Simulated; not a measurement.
Functionals compared on OH on the 1x1 (111) surface of fcc Au (the real clean face reconstructs), one in a 2x2 cell, started at the site 'hollow Au-Au-Au over Au at depth 4.8 Å', in the program (plane waves, PAW). The structure was relaxed with PBE; the other rows are single points on it, each with its references at the same level. Cutoff 420 eV (500 eV for r2SCAN).

Set-up: 18 atoms, 7.2 Å thick at the start under the adsorbate (thin: gaps and levels are the slab's own); mesh 6x6x1; 0.1 eV smearing; dipole correction on; 8 atoms held, the rest relaxed; no symmetry held; spin-polarised, no spin-orbit, no U, no dispersion correction. The starting moment vanished. At the end it is bonded to 2 Au. In PBE it is, or lies within 0.03 eV of, the lowest of the starts that converged. These notes are the PBE run's. r2SCAN: The program's check for a lower electronic state was not made. Adsorption energies are against H2O(g) − ½ H2(g). A negative adsorption energy means that the adsorbate is more stable on the surface than in its reference.

```
functional  adsorption energy (eV)  work function of the top face (eV)  change of the work function (eV)  magnetic moment of the cell (μB)  rough cost of the single point
----------  ----------------------  ----------------------------------  --------------------------------  --------------------------------  ------------------------------
PBE                           1.28                                5.22                              0.09                              0.00                               –
RPBE                          1.45                                5.08                              0.14                              0.00    very roughly 17 core-minutes
r2SCAN                        1.13                                5.32                              0.18                              0.00  around 40 core-minutes (rough)
```

The program is a code for electronic structure.
